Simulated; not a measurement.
Consider a 16-atom cell of Cd(Se,Te) started in the zinc blende structure, site fractions Se 0.250, Te 0.750, short-range order -0.11 in the first shell of the mixed sites (0 is random, a negative value favours unlike neighbours), space group Amm2 at the end, an ordered arrangement that its symmetry holds. Its start:

```
CELL_PARAMETERS angstrom
      0.00000     6.52695     6.52695
      6.52742    -0.00050     6.52745
      6.52742     6.52745    -0.00050
ATOMIC_POSITIONS crystal
  Cd 0.01116 0.98884 0.98884
  Cd 0.00691 0.00538 0.50538
  Cd 0.00691 0.50538 0.00538
  Cd 0.01116 0.48884 0.48884
  Cd 0.49926 0.00074 0.00074
  Cd 0.48233 0.00538 0.50538
  Cd 0.48233 0.50538 0.00538
  Cd 0.49926 0.50074 0.50074
  Te 0.11971 0.12496 0.12496
  Se 0.12254 0.12746 0.62746
  Se 0.12254 0.62746 0.12746
  Te 0.11971 0.62496 0.62496
  Te 0.63037 0.12496 0.12496
  Te 0.62770 0.12230 0.62230
  Te 0.62770 0.62230 0.12230
  Te 0.63037 0.62496 0.62496
```

The mixing enthalpy is taken against the end members in the zinc blende type (which need not be the stable form of CdSe), relaxed in the same cell and mesh.

Computed with PBE (plane waves to 420 eV, PAW). Spin–orbit coupling is left out; with elements this heavy it can move edges by tenths of an eV. Its k-point mesh 4×4×4, Fermi–Dirac width 0.01 eV.

| end member | weight | volume per atom (Å³) | PBE gap (eV) |
|---|---|---|---|
| CdSe | 0.250 | 29.73 | 0.49 |
| CdTe | 0.750 | 36.26 | 0.58 |

### Question
Predict the alloy's volume, bond lengths, mixing enthalpy and gap.

### Answer
volume per atom: 34.57 Å³
Cd–Te bonds: 2.852 Å on average, from 2.831 to 2.879 (24)
Cd–Se bonds: 2.734 Å on average, from 2.716 to 2.751 (8)
mixing enthalpy per site of the mixed sublattice: 24 meV
departure of the mean lattice parameter from Vegard's line: under 0.15 %, inside the noise of the relaxations
PBE gap over the mesh and listed points off it: 0.33 eV
gap bowing from this cell (PBE): 1.2 eV
